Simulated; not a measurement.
Functionals compared on a constructed model of the (111) surface of silicon, (√3x√3)R30° Ge adatom at H3 (bottom of the slab: 3 F on 3 bottom sites), in the program (plane waves, PAW). The structure was relaxed with PBE; the other rows are single points on it. Cutoff 420 eV (500 eV for r2SCAN).

Slab: 28 atoms, 12.9 Å thick at the start with caps and adatoms (thin: gaps and levels are the slab's own); k 5x5x1, smearing 0.025 eV, dipole-corrected; 6 atoms held, the rest relaxed; symmetry of the start imposed; spin-polarised, ending with about 0.4 μB a cell, a value that depends on the mesh; orders that need a larger cell were not tried, no spin-orbit, no U. The slab is metallic, with a partly filled band; the spacing between levels on this coarse mesh is no true gap. In PBE it lies 0.20 eV a 1x1 cell over the lowest computed structure of the same composition ((√3x√3)R30° Ge adatom at T4). These notes are the PBE run's. r2SCAN: The program's check for a lower electronic state was not made.

| functional | work function of the top face (eV) | rough cost of the single point |
|---|---|---|
| PBE | 4.31 | – |
| r2SCAN | (withheld) | about 8 core-minutes (a rough figure) |

### Question
Complete the blanks.

### Answer

- r2SCAN, work function of the top face (eV): 4.42

The program is a code for electronic structure.
